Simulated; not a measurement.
**Pressure series in SrMg**

The parent structure is SrMg in the CsCl type structure (space group Pm-3m, No. 221).

```
SrMg
1.0
    4.19708     0.00000     0.00000
    0.00000     4.19708     0.00000
    0.00000     0.00000     4.19708
Sr Mg
1 1
Direct
  0.50000   0.50000   0.50000
  0.00000   0.00000   0.00000
```

Cell and atoms are relaxed at each pressure.

Calculations: r2SCAN, PAW, 500 eV (spin-orbit coupling left out).

```
pressure (GPa)  volume per atom (Å³/atom)
--------------  -------------------------
-2                                 41.759
-1                                 39.008
0                                  36.967
1.8                                     ?
4.2                                31.669
9                                  28.211
18                                 24.283
30                                 21.197
60                                 16.917
```

Fit the third-order Birch–Murnaghan form P(V) = (3B₀/2)[(V₀/V)^(7/3) − (V₀/V)^(5/3)]·[1 + (3/4)(B₀′ − 4)((V₀/V)^(2/3) − 1)] (squares taken in P) to the rows shown and predict the withheld row.

Least squares on the printed values gives V₀ = 36.973 Å³/atom, B₀ = 20.8 GPa, B₀′ = 3.5; this predicts 34.276 Å³/atom, and the run gives 34.250 Å³/atom, 0.026 lower.

Load acts through the strain it causes; cell and atoms are relaxed under it. Whether these cells are dynamically stable was not tested. No other phases were tried under pressure.
